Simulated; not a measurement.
Given:

```yaml
crystal:
  lattice:
    - [0.00000, 3.03295, 3.03295]
    - [3.03295, 0.00000, 3.03295]
    - [3.03295, 3.03295, 0.00000]
  atoms:
    - { symbol: Te, position: [0.75000, 0.75000, 0.75000] }
    - { symbol: Zn, position: [0.00000, 0.00000, 0.00000] }
```

No spin polarisation.

Method: PBEsol (PAW, scalar-relativistic without spin-orbit coupling), earlier PAW set. k-mesh 9×9×9 (Γ-centred); smearing 0.05 eV (Fermi–Dirac).

### Question
Predict the electron mass, hole mass, gap character and band gap.

### Answer
- Electron mass: 0.083 mₑ (at Γ)
- Hole mass (degenerate bands, along [100]): 0.083, 0.43, 0.43 mₑ (at Γ)
- Gap character: direct at Γ
- Band gap: 1.23 eV

Spin-orbit coupling, missing from the scalar runs, can matter with Te. Masses are band curvatures over ±0.01 Å⁻¹ around the edge. Stability against distortions was not tested. The cell was made from CdTe by this change: Cd → Zn.
